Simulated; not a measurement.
A computed series for WO3: pressure series

The parent structure is WO3 (space group Pbcm, No. 57; a = 3.886 Å, b = 7.657 Å, c = 7.477 Å; a cell from a computed database, its experimental status unchecked).

Cell and atoms are relaxed at each pressure.

The values are results of PBEsol (plane waves to 420 eV, PAW, no spin-orbit coupling), not measurements.

```json
[
 {"pressure (GPa)": "-2", "volume per atom (Å³/atom)": "14.084"},
 {"pressure (GPa)": "-1", "volume per atom (Å³/atom)": "13.990"},
 {"pressure (GPa)": "0", "volume per atom (Å³/atom)": "13.903"},
 {"pressure (GPa)": "0.3", "volume per atom (Å³/atom)": "13.881"},
 {"pressure (GPa)": "0.7", "volume per atom (Å³/atom)": "13.845"},
 {"pressure (GPa)": "1.5", "volume per atom (Å³/atom)": "13.782"},
 {"pressure (GPa)": "3", "volume per atom (Å³/atom)": "13.669"},
 {"pressure (GPa)": "5", "volume per atom (Å³/atom)": "?"},
 {"pressure (GPa)": "10", "volume per atom (Å³/atom)": "13.221"}
]
```

**Question.** Fit the third-order Birch–Murnaghan form P(V) = (3B₀/2)[(V₀/V)^(7/3) − (V₀/V)^(5/3)]·[1 + (3/4)(B₀′ − 4)((V₀/V)^(2/3) − 1)] (squares taken in P) to the rows shown and predict the withheld row.

**Answer.** Least squares on the printed values gives V₀ = 13.904 Å³/atom, B₀ = 164 GPa, B₀′ = 7.6; this predicts 13.528 Å³/atom, and the run gives 13.530 Å³/atom, 0.002 higher.

Load acts through the strain it causes; cell and atoms are relaxed under it. No phonon test of stability was made. No other phases were tried under pressure.

The program is an electronic-structure code.
